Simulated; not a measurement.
**How the cohesive energy of NbO2 (P4₂/mnm, No. 136, 6 atoms in the cell; start mp-2533; high-temperature phase) moves with the method**

No measured value is used here.

```csv
level (code),value (eV/atom),cell (Å³/atom)
LDA,8.26,11.43
PBE,?,11.98
PBEsol,7.42,11.66
PBE-D3(BJ),7.18,11.80
HSE06,6.44,11.61
```

Question: Fill in the missing entries.

Answer: 
- PBE, value (eV/atom): 6.92

Free atoms are spin-polarised, in the lowest state found; at levels without +SOC their spin–orbit coupling is left out.  LDA, PBE, PBEsol, PBE-D3(BJ), HSE06: the relaxation could not lower the start's symmetry, so the cell can be a saddle point above a distorted one. PBEsol, HSE06: the free atom's electronic state is in doubt. HSE06: the run has no spin polarisation, so it can have missed a magnetic state. Each level is taken at its own relaxed cell. Cutoffs and k meshes differ between the levels. The program's density-functional and Hartree–Fock values are scalar-relativistic unless marked +SOC, with PAW data made under PBE.

A start named mp-… is a Materials Project structure, which need not be a measured phase.
